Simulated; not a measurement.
# A computed series for Be2C: response to strain

Consider Be2C (space group Fm-3m, No. 225; a = 4.3285 Å). Axes: x, y, z lie along the cube axes.

Strains are applied to the cell and any free atomic positions relax; under biaxial strain the out-of-plane vector relaxes too.

Calculations: PBE (PAW, scalar-relativistic without spin-orbit coupling).

Notes on the quantities. energy relative to the base: free energy F.

```json
[
 {"variant": "base", "energy relative to the base": "0 meV/atom", "out-of-plane strain": "–", "band gap": "1.17 eV", "shortest interatomic distance": "1.874 Å"},
 {"variant": "biaxial strain −3.00 %, plane normal [001], relaxed out of plane", "energy relative to the base": "+24 meV/atom", "out-of-plane strain": "+0.22 %", "band gap": "0.94 eV", "shortest interatomic distance": "1.838 Å"},
 {"variant": "biaxial strain −1.50 %, plane normal [001], relaxed out of plane", "energy relative to the base": "+5.7 meV/atom", "out-of-plane strain": "+0.10 %", "band gap": "1.06 eV", "shortest interatomic distance": "1.856 Å"},
 {"variant": "biaxial strain −1.00 %, plane normal [001], relaxed out of plane", "energy relative to the base": "+2.5 meV/atom", "out-of-plane strain": "+0.06 %", "band gap": "1.10 eV", "shortest interatomic distance": "1.862 Å"},
 {"variant": "biaxial strain −0.50 %, plane normal [001], relaxed out of plane", "energy relative to the base": "+0.6 meV/atom", "out-of-plane strain": "+0.03 %", "band gap": "1.14 eV", "shortest interatomic distance": "1.868 Å"},
 {"variant": "biaxial strain +0.50 %, plane normal [001], relaxed out of plane", "energy relative to the base": "+0.6 meV/atom", "out-of-plane strain": "-0.03 %", "band gap": "1.09 eV", "shortest interatomic distance": "1.880 Å"},
 {"variant": "biaxial strain +1.00 %, plane normal [001], relaxed out of plane", "energy relative to the base": "+2.4 meV/atom", "out-of-plane strain": "-0.06 %", "band gap": "1.01 eV", "shortest interatomic distance": "1.886 Å"},
 {"variant": "biaxial strain +1.50 %, plane normal [001], relaxed out of plane", "energy relative to the base": "+5.4 meV/atom", "out-of-plane strain": "-0.08 %", "band gap": "0.93 eV", "shortest interatomic distance": "1.893 Å"},
 {"variant": "biaxial strain +2.00 %, plane normal [001], relaxed out of plane", "energy relative to the base": "+9.5 meV/atom", "out-of-plane strain": "-0.10 %", "band gap": "0.86 eV", "shortest interatomic distance": "1.899 Å"},
 {"variant": "biaxial strain +2.50 %, plane normal [001], relaxed out of plane", "energy relative to the base": "+15 meV/atom", "out-of-plane strain": "-0.12 %", "band gap": "0.79 eV", "shortest interatomic distance": "1.905 Å"}
]
```

No phonon test of stability was made.
